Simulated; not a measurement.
BaSi₂ (model structure, started from the C54 type, Fddd, No. 70, 6 atoms in the cell): formation enthalpy by level of theory

No measured value is used here.

```tsv
level (code)	value (eV/atom)
PBE	0.072
PBEsol	0.033
PBE-D3(BJ)	…
```

Question: What belongs in the gaps?

Answer: 
- PBE-D3(BJ), value (eV/atom): 0.045

Density-functional levels without +SOC have no spin–orbit coupling, which shifts binding energies of heavy elements. Each level is taken at its own relaxed cell. The program's density-functional and Hartree–Fock values are scalar-relativistic unless marked +SOC, with PAW data made under PBE.

A model structure was made by putting elements into a prototype or built by hand; it is no filed structure, need not be a known phase, and can be a saddle point held by its symmetry.
